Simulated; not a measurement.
**Response to strain in PbI2**

The reference is PbI2 in the CdI2 type structure (space group P-3m1, No. 164; a = 4.560 Å, c = 7.054 Å). Axes: x lies along a and z along c of the hexagonal cell.

Strains are applied to the cell and any free atomic positions relax; under biaxial strain the out-of-plane vector relaxes too.

Computed with r2SCAN+rVV10/PAW, without spin-orbit coupling.

| variant | electron mass | band gap | hole mass | volume per atom |
|---|---|---|---|---|
| base | 1.3 mₑ along k, 0.24 mₑ across (at A) | 2.58 eV | 0.61 mₑ along k, 1.0 mₑ across (at A) | 42.34 Å³ |
| biaxial strain −4.20 %, plane normal [001], relaxed out of plane | 0.91 mₑ along k, 0.23 mₑ across (at A) | 2.69 eV | 0.38 mₑ along k, 1.2 mₑ across (at A) | 40.38 Å³ |
| biaxial strain +0.91 %, plane normal [001], relaxed out of plane | 1.4 mₑ along k, 0.25 mₑ across (at A) | 2.57 eV | 0.70 mₑ along k, 1.0 mₑ across (at A) | 42.75 Å³ |
| isotropic strain −2.31 % | 0.99 mₑ along k, 0.23 mₑ across (at A) | 2.46 eV | 0.47 mₑ along k, 0.51 mₑ across (at A) | 39.47 Å³ |
| isotropic strain +0.15 % | 1.3 mₑ along k, 0.24 mₑ across (at A) | 2.59 eV | 0.62 mₑ along k, 1.1 mₑ across (at A) | 42.53 Å³ |
| isotropic strain +1.11 % | 1.4 mₑ along k, 0.25 mₑ across (at A) | 2.63 eV | 0.71 mₑ along k, 2.0 mₑ across (at A) | 43.77 Å³ |
| isotropic strain +3.58 % | 2.0 mₑ along k, 0.27 mₑ across (at A) | 2.61 eV | 0.90 mₑ along c, 0.99 mₑ across (at H) | 47.05 Å³ |
| uniaxial strain ε_zz = +2.49 % | 1.3 mₑ along k, 0.25 mₑ across (at A) | ___ | ___ | 43.39 Å³ |
| uniaxial strain ε_zz = +2.81 % | 1.3 mₑ along k, 0.25 mₑ across (at A) | 2.68 eV | – | 43.53 Å³ |
| tensor shear ε_xy = −0.69 % | – | 2.58 eV | – | 42.34 Å³ |

Q: What belongs in the blanks?

A: 
- uniaxial strain ε_zz = +2.49 %, band gap: 2.67 eV
- uniaxial strain ε_zz = +2.49 %, hole mass: 0.61 mₑ along k, 2.6 mₑ across (at A)

Spin-orbit coupling, missing from the scalar runs, can matter with I and Pb. Masses are band curvatures over ±0.01 Å⁻¹ around the edge. Along k means along the line from Γ to the band edge. Stability against distortions was not tested.
